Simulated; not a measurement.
Spacing of the highest filled and lowest empty level at the zone centre in eight small model glasses of hand-chosen composition and density, fast-quenched (anions pushed apart in CHGNet runs), each at its PBE geometry, by PBE and by HSE06 (plane waves, PAW). The cells are the first eight to finish that balance their formal charges, show no moments and no lower geometry on charging where those were tested, and have a gap at both levels; defect levels can set the spacings, and exact exchange is cut at the cells' faces.

```
cell        quench by  pressure (GPa)             levels at the gap  PBE (eV)  experiment, tabulated (eV)
----------  ---------  --------------  ----------------------------  --------  --------------------------
In24O38Zr      CHGNet            -0.3  localised at the filled edge      0.40                           -
Ti20O43Ga2     CHGNet             0.0  localised at the filled edge      2.66                           -
Si24O53Nb2     CHGNet             1.6       localised at both edges      2.94                           -
Si24O51Ga2     CHGNet            -2.3  localised at the filled edge      3.47                           -
Al28O43Ag2     CHGNet             0.0  localised at the filled edge      2.12                           -
B60O90         CHGNet             0.0       localised at both edges      4.84                           -
Ti20O41Cu2     CHGNet             3.5  localised at the filled edge      1.26                           -
Ga24O37K2      CHGNet             0.1  localised at the filled edge      1.72                           -
```

Q: What does HSE06 give, and how does it move these values against PBE?

A: In24O38Zr 1.80, Ti20O43Ga2 4.12, Si24O53Nb2 4.53, Si24O51Ga2 5.30, Al28O43Ag2 3.69, B60O90 6.69, Ti20O41Cu2 2.50, Ga24O37K2 3.37 eV. It raises them by +1.25 to +1.85 eV, +1.57 eV on average. A straight line through the eight gives HSE06 = 1.12 × PBE +1.28 eV, with a scatter of 0.12 eV.
